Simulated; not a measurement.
Step 2 of the relaxation of Sc interstitial in Al3Sc (Pm-3m), charge 0: positions (Å) and forces (eV/Å). All values below come from PBE, PAW (plane waves to 420 eV). 5×5×5 Γ-centred k-points, no spin polarisation. The relaxation began from host sites. No random moves were made, so the site's symmetry is held. Other starts of this defect can end lower.

```
33
Lattice="8.2121 0.0000 0.0000 0.0000 8.2121 0.0000 0.0000 0.0000 8.2121" Properties=species:S:1:pos:R:3:forces:R:3 pbc="T T T"
Sc     0.0200     0.0200     0.0200    0.1554    0.1554    0.1554
Al    -0.1952     2.0530     2.0530   -3.1906    0.0000    0.0000
Al     2.0530    -0.1952     2.0530    0.0000   -3.1906    0.0000
Al     2.0530     2.0530    -0.1952    0.0000    0.0000   -3.1906
Sc     0.0200     0.0200     4.0860    0.1554    0.1554   -0.1554
Al    -0.0103     2.0530     6.1591   -0.1989    0.0000    0.0000
Al     2.0530    -0.0103     6.1591    0.0000   -0.1989    0.0000
Al     2.0530     2.0530     4.3013    0.0000    0.0000    3.1906
Sc     0.0200     4.0860     0.0200    0.1554   -0.1554    0.1554
Al    -0.0103     6.1591     2.0530   -0.1989    0.0000    0.0000
Al     2.0530     4.3013     2.0530    0.0000    3.1906    0.0000
Al     2.0530     6.1591    -0.0103    0.0000    0.0000   -0.1989
Sc     0.0200     4.0860     4.0860    0.1554   -0.1554   -0.1554
Al    -0.0027     6.1591     6.1591   -0.0573    0.0000    0.0000
Al     2.0530     4.1163     6.1591    0.0000    0.1989    0.0000
Al     2.0530     6.1591     4.1163    0.0000    0.0000    0.1989
Sc     4.0860     0.0200     0.0200   -0.1554    0.1554    0.1554
Al     4.3013     2.0530     2.0530    3.1906    0.0000    0.0000
Al     6.1591    -0.0103     2.0530    0.0000   -0.1989    0.0000
Al     6.1591     2.0530    -0.0103    0.0000    0.0000   -0.1989
Sc     4.0860     0.0200     4.0860   -0.1554    0.1554   -0.1554
Al     4.1163     2.0530     6.1591    0.1989    0.0000    0.0000
Al     6.1591    -0.0027     6.1591    0.0000   -0.0573    0.0000
Al     6.1591     2.0530     4.1163    0.0000    0.0000    0.1989
Sc     4.0860     4.0860     0.0200   -0.1554   -0.1554    0.1554
Al     4.1163     6.1591     2.0530    0.1989    0.0000    0.0000
Al     6.1591     4.1163     2.0530    0.0000    0.1989    0.0000
Al     6.1591     6.1591    -0.0027    0.0000    0.0000   -0.0573
Sc     4.0860     4.0860     4.0860   -0.1554   -0.1554   -0.1554
Al     4.1087     6.1591     6.1591    0.0573    0.0000    0.0000
Al     6.1591     4.1087     6.1591    0.0000    0.0573    0.0000
Al     6.1591     6.1591     4.1087    0.0000    0.0000    0.0573
Sc     2.0530     2.0530     2.0530    0.0000    0.0000    0.0000
```

The cell's energy here lies 3.39 eV above the relaxed end, reached after 6 steps.
